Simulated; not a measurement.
Start from MgSe in the rock salt structure (space group Fm-3m, No. 225; a = 5.4498 Å). Axes: x, y, z lie along the cube axes.

One thing is altered: uniaxial strain ε_zz = +1.47 %, all other strain components held at zero, atoms relaxed at fixed cell.

Levels (PAW): PBEsol (420 eV, no spin-orbit coupling); r2SCAN (500 eV, no SOC); HSE06 (420 eV, spin-orbit coupling left out).

At the geometry relaxed with PBEsol, these levels gave the following band gaps, in shuffled order: (a) 2.41 eV, (b) 2.58 eV, (c) 1.69 eV.

Match each gap to its level.

(a) r2SCAN; (b) HSE06; (c) PBEsol.

Single points use the geometry relaxed with PBEsol. HSE06 was sampled on its mesh, a few special points and the semilocal edge points, so its gap is an upper bound. No phonon test of stability was made.
